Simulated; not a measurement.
**KTaO3 with two functionals, x(S) = 0.167, 10 atoms, P4/mmm**

Take KTaO3 in the cubic perovskite structure (space group Pm-3m, No. 221; a = 4.0244 Å) as the base.

(Cell as relaxed with PBE.)

Levels (PAW): PBE (420 eV, without spin-orbit coupling); r2SCAN (500 eV, no spin-orbit coupling).

Each level relaxes its own structure.

| base | PBE | r2SCAN |
|---|---|---|
| volume per atom | 13.04 Å³ | 12.71 Å³ |
| lattice parameter a | 4.024 Å | 3.990 Å |
| band gap | 2.16 eV | 2.63 eV |

Modification: a fraction x = 0.167 of the O sites is given to S, ordered in a cell of 10 atoms (starting symmetry P4/mmm) and fully relaxed.

| quantity | PBE | r2SCAN |
|---|---|---|
| shift of the gap caused by the change | -0.96 eV | [?] |
| volume per atom | 14.64 Å³ | [?] |
| band gap | 1.20 eV | [?] |

What does r2SCAN give?


- shift of the gap caused by the change, r2SCAN: -1.12 eV
- volume per atom, r2SCAN: 14.30 Å³
- band gap, r2SCAN: 1.50 eV

PBE's shift of the gap caused by the change lies 0.16 eV above r2SCAN's; PBE's volume per atom lies 0.34 Å³ above r2SCAN's (2.4 %); PBE's band gap lies 0.30 eV below r2SCAN's. Neither level is exact; r2SCAN is the comparison here, not a measurement.

These are small ordered cells, not random alloys; other orderings at the same x differ. Spin-orbit coupling, missing from the scalar runs, can matter with Ta. No phonon test of stability was made. All final runs are without spin polarisation. KTaS3 has a high density of states at the Fermi level and may be magnetic at this level.
